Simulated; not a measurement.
A computed series for Ag2O: response to strain

The reference is Ag2O (space group Pn-3m, No. 224; a = 4.707 Å). Axes: x, y, z lie along the cube axes.

Strains are applied to the cell and any free atomic positions relax; under biaxial strain the out-of-plane vector relaxes too.

Computed with PBEsol/PAW, no SOC.

Notes on the quantities. energy relative to the base: free energy F; pressure: mean of the normal stresses, compression positive.

```tsv
variant	energy relative to the base	volume per atom	pressure
base	0 meV/atom	17.38 Å³	0.0 GPa
biaxial strain −3.00 %, plane normal [001], relaxed out of plane	+0.6 meV/atom	17.30 Å³	0.1 GPa
biaxial strain −2.40 %, plane normal [001], relaxed out of plane	+0.4 meV/atom	17.32 Å³	0.1 GPa
biaxial strain −1.80 %, plane normal [001], relaxed out of plane	+0.2 meV/atom	17.34 Å³	0.1 GPa
biaxial strain −1.20 %, plane normal [001], relaxed out of plane	+0.1 meV/atom	17.36 Å³	0.1 GPa
biaxial strain −0.60 %, plane normal [001], relaxed out of plane	0.0 meV/atom	17.37 Å³	0.0 GPa
```

A case with no gap was solved on a k-mesh chosen for an insulator, which is coarse for it. No phonon test of stability was made. No Hubbard U is applied, and correlation can decide whether such a compound is a metal. All final runs are without spin polarisation.
